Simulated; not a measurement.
Consider the surface energy of the Pt(111) slab, the mean of its two faces. Reaction: 4 Pt (fcc) → cell A.

Cell A: a slab of Pt (fcc, Fm-3m) cut along (111), 4 atoms, hexagonal cell of 2.81 Å (6.8 Å²), symmetry P-3m1 within 0.02 Å, 6.9 Å thick under 16 Å of vacuum, in-plane vectors held at the crystal's; planes from bottom to top: Pt × 4; all atoms within 0.5 Å of the crystal's sites, in a cell too small to show a reconstruction; spin state with PBE: run without spin, k-point mesh 19×19×1.
```xyz
4
Lattice="2.8085 0.0000 0.0000 1.4043 2.4322 0.0000 0.0000 0.0000 22.8794" Properties=species:S:1:pos:R:3 pbc="T T T"
Pt     1.4043     0.8107     8.0061
Pt     2.8085     1.6215    10.3058
Pt     4.2128     2.4322    12.5736
Pt     1.4043     0.8107    14.8733
```

Reference: Pt (fcc, Fm-3m), 1 atom in the cell, the relaxed perfect crystal repeated, atoms not moved again, k-point mesh 19×19×20 on the run's own vectors.

Plane-wave PAW calculations with the program, its PAW set soft_1, cutoff 420 eV, 500 eV for r2SCAN. The structures are at rest with PBE, within the held lattices; other levels are single points on them. Neutral cells; Fermi-Dirac smearing of at most 0.10 eV in the solids, energies taken to zero width. The lattices are those relaxed with PBE, so at other levels the solids can be strained, which adds to the spread. A dispersion term (D3(BJ), or D4 for r2SCAN) was computed beside these levels and is taken off wherever the name lacks it. Nuclei at rest; no vibrational terms. Spin-orbit coupling is left out. Values are for these cell sizes.

Problem. What is the computed value (PBE)?

Solution. 1.49 J/m², for 4 Pt (fcc) → cell A.

Problem. List the value at the remaining levels and say how far they part.

Solution. 
```tsv
Functional	value (J/m²)	less PBE
PBE+D3(BJ)	2.38	0.89
r2SCAN+D4	2.03	0.54
```

The levels shown span 0.89 J/m², from PBE (1.49) to PBE+D3(BJ) (2.38).
